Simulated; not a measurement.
Input for Zr-slab alone, frozen as in the stack:

Input:
```yaml
crystal:
  lattice:
    - [3.217135487, 0.0, 0.0]
    - [-1.608567743, 2.786121059, 0.0]
    - [0.0, 0.0, 31.83]
  atoms:
    - { symbol: Zr, position: [0.0, 0.0, 0.469445709] }
    - { symbol: Zr, position: [0.333333333, 0.666666667, 0.547473596] }
    - { symbol: Zr, position: [0.0, 0.0, 0.629006447] }
    - { symbol: Zr, position: [0.333333333, 0.666666667, 0.704906295] }
  symmetry: { detect: true }
basis:
  ecutwfc: 500
  ecutrho_ratio: 4
  xc_grid: 4
kpoints:
  mp_grid: { grid: [15, 15, 1] }
hamiltonian:
  xc: r2scan
  dispersion: none
  pseudopotentials: { kind: paw }
scf:
  n_extra_bands: 15
  occupations: { method: fermi_dirac, width: 0.05 }
  convergence: { dr2_threshold: 0.000000001 }
output:
  eigenvalues: true
efield:
  axis: 3
  dipole_correction: true
```

Level of theory: r2SCAN (plane waves to 500 eV, PAW). No spin–orbit coupling. Its k-point mesh 15×15×1, Fermi–Dirac width 0.05 eV. A dipole correction is on.

### Question
What does the end of the output print (band table and long remarks left out, numbers rounded to eight decimals)?

### Answer
```
SCF converged after 16 iterations
an eigenvalue changed by more than its tolerance at an iteration that met the thresholds in force, so the SCF went on 2 times, its first undamped step at …
Free energy (F): -16778.087284 eV
Harris-Foulkes:  -16778.087284 eV  (|F-HF|=2.98e-10)
Internal energy: -16778.039370 eV  (E = F + TS)
E sigma→0 (E₀):  -16778.063327 eV
Entropy (-TS):   -0.047915 eV (-11.979 meV/atom)
Fermi energy:    1.783178 eV
Dipole field:    D = 0.000524 V/Å  (p = 0.000826 e·Å, saw-weighted, corrected)
Work function:   Φ+ = 4.2672 eV   Φ− = 4.2838 eV
Levels:          The Fermi level and band energies are counted from a zero that moves with the ramp; work functions are not
--- Per-component energies (eV) ---
  E_band       = -1012.063457
  E_kinetic    = 1325.559351
  E_local      = -61353.250233  (includes V_loc(G=0)·N_el)
  E_nonlocal   = 321.838337
  E_hartree    = 29903.870648
  E_xc         = -618.656299
  E_vxc        = -839.079689  (∫ρ·V_xc dr)
  E_paw        = -11884.561446  (= ΣΔE_a)
  E_vpaw       = -324.859373  (= ΣTr[D̂ρ^β])
  E_aug_tail   = 0.000039  (compensation charges beyond the density's cutoff)
  E_vtau       = 49.985541  (kinetic-family band-sum trace: ∫τ·v_τ [+ j·A + Jᵃ·Aᵃ] dr)
  E_efield     = 0.000000  (sawtooth field / dipole correction)
  E_vefield    = -0.000425  (∫n·V_field dr)
  E_ewald      = 25527.819199
  E_core_change = -0.658967  (= ΣΔE_core)
  E_smearing   = -0.047915  (= −TS)
  E_closure    = 0.000000  (closes the sum)
  Σ components = -16778.087284   (vs F -16778.087284, Δ=0.00e0)
```

Cost: about 30 core-seconds (a rough figure).
